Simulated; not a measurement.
Li on the 1x1 (100) surface of rock-salt MgO (cut with top plane Mg + O), one in a 1x1 cell, energies for each (9.0 Å²). Energies are against an atom of bcc Li, without zero-point or thermal terms; each row is named by its start. At this coverage the Li atoms are 3.0 Å from their neighbours and form a metallic sheet, so the energies include Li-Li bonding and aren't those of lone Li atoms, even where the sheet has left the surface.

Host crystal: rock-salt MgO, with a band gap (PBE, scalar-relativistic without spin-orbit coupling).

All values below come from PBE (plane waves to 420 eV, PAW).

Model: 8-atom slab plus the Li atom, 6.4 Å thick at the start under the adsorbate (thin: gaps and levels are the slab's own), 6x6x1 mesh, Fermi-Dirac 0.01 eV, dipole correction, 4 atoms held, the rest relaxed; each run with such symmetry as its start has; spin-polarised, no spin-orbit, no U, no dispersion correction.

A negative adsorption energy means that the adsorbate is more stable on the surface than in its reference. Starts that drift may end in the same place. Heights count from the host atoms within 0.3 Å of the top one. The column "bonded to" goes by distance alone, so the Mg atoms in it are near neighbours and not proof of Li-Mg bonds. The mesh is coarse for a metallic sheet at so narrow a smearing: the small moments may come from it and are no sign of a magnetic Li sheet, and energy differences of a few hundredths of an eV, as between the two starts that left the surface, aren't settled.

```
starting site                                                  E_ads (eV)  height (Å)  nearest host atom (Å)                     bonded to  change of the vacuum step (eV)  lateral drift (Å)  moment (μB)
-------------------------------------------------------------  ----------  ----------  ---------------------  ----------------------------  ------------------------------  -----------------  -----------
top O                                                                0.18        2.06                 O 2.05                      4 Mg + O                            1.91                0.0          0.3
top Mg (the adsorbate is not bonded to the surface)                  0.56        3.94                Mg 3.96  none within bonding distance                            0.08                0.0          0.2
hollow Mg-Mg-O-O (the adsorbate is not bonded to the surface)        0.52        3.12                 O 3.45  none within bonding distance                            0.51                0.0          0.2
bridge Mg-O (span 2.1 Å)                                             0.18        2.06                 O 2.05                      4 Mg + O                            1.93                1.1          0.3
```
